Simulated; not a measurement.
Defect calculation: N vacancy + 1 H in wurtzite AlN

These are PBE, PAW (plane waves to 420 eV) values and carry that method's errors. The supercell holds 96 host sites (3×2×2 repeats of the orthorhombic cell, which is twice the primitive one), with a 2×2×2 shifted k-point sampling for the final energies. Sites at the start: the N site; 1 H on the vacancy's neighbours. Finite-size correction: monopole term and site-potential alignment. Dielectric constants: PBE linear response of the host. Host gap at this level: 4.03 eV. These values are not converged in cell size to better than tenths of an eV. Levels are measured in PBE's own, too narrow, gap. Spin–orbit coupling is left out. Each state is the lowest found from its start.

Formation energies E_f are given with the Fermi level at the valence-band maximum. Chemical conditions: Al-rich (Δμ(N) = -2.74 eV, Δμ(H) = -0.003 eV, bounded by AlH3 (R-3c); only phases computed here count, gases as isolated molecules at 0 K); N-rich (Δμ(N) = 0.00 eV, Δμ(H) = -0.34 eV, bounded by NH3 molecule; only phases computed here count, gases as isolated molecules at 0 K). Reference phases: H: H2 molecule in a box, N: N2 molecule in a box.

```
charge         moment (μB)  largest move off a lattice site (Å)  image correction with alignment (eV)  E_f, Al-rich (eV)  E_f, N-rich (eV)
------  ------------------  -----------------------------------  ------------------------------------  -----------------  ----------------
+2      not spin-polarised                                 0.49                                  0.70              -1.69              1.38
+1                     1.0                                 0.26                                  0.16               0.79              3.86
0       not spin-polarised                                 0.26                                  0.00               3.01              6.08
−1                     1.0                                 0.16                                  0.26               6.67              9.73
```

The moves are those of the host atoms. The hydrogen sits 0.17 Å from the emptied N site at charge +2, 0.63 Å at +1, 1.38 Å at 0 and 1.40 Å at −1, so the levels compare different hydrogen positions.

Transition levels above the valence-band maximum: ε(+2/+1) = 2.48 eV; ε(+1/0) = 2.23 eV; ε(0/−1) = 3.65 eV. On the lower envelope of the bound states, inside the gap: (+2/0) at 2.35 eV; (0/−1) at 3.65 eV; the others aren't thermodynamic.

Flagged in the runs: a host whose relaxation on this sampling wasn't shown to rest, a strain field that reaches the edge of the cell.
